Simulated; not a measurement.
Surface dipole of S on the unreconstructed (110) surface of bcc W against coverage, at the site 'top W', the lowest in the largest cell among the sites where it stayed whole and in place in three cells or more (slabs this thin don't tell apart sites within some 0.05 eV). This isn't the stable site: S prefers the hollows of W(110), and here symmetry holds it on top of a W atom, so the dipoles and adsorption energies are those of the top site only. Each cell holds one S; the change of the work function counts from the clean slab in the same cell, the adsorption energy from ⅛ S8(g) (no zero-point or thermal terms).

Calculation: PBE (plane waves to 420 eV, PAW).

Slabs of 4 planes (6.6 Å), the lower half held, dipole-corrected, Fermi-Dirac smearing 0.1 eV, no spin-orbit coupling.

```tsv
area an adsorbate A (Å²)	k-mesh	Δφ (eV)	E_ads (eV)	height (Å)	moment of the cell (μB)
64.5	4x4	0.17	-1.50	2.40	0.00
14.3	6x12	0.53	-1.03	2.38	0.00
7.2	12x12	0.52	-0.57	2.40	0.00
```

Problem. Work out the dipole that each adsorbate adds along the outward normal, from the Helmholtz relation, and say how it changes with coverage.

Solution. A sheet of dipoles p at n = 1/A per area shifts the vacuum level, Δφ = −e n p/ε₀, so p = −ε₀ A Δφ/e with ε₀ = 0.005526 e/(V·Å) and 1 e·Å = 4.803 D. A = 64.5 Å²: p = -0.061 e·Å = -0.29 D. A = 14.3 Å²: p = -0.042 e·Å = -0.20 D. A = 7.2 Å²: p = -0.021 e·Å = -0.10 D. The dipole points into the surface at the lowest coverage (positive end inward, raising the work function) and keeps 34 % of that size in the densest layer.

Topping's model of dipoles that weaken each other is not fitted: it wants three cells n × n with a clear dipole that keeps its sign and shrinks with coverage.

Binding. From the thinnest to the densest layer E_ads moves by 0.93 eV: binding is weaker in the densest layer. The k-meshes are equally dense in all three cells, but the slabs are thin, which leaves some hundredths of an eV open.
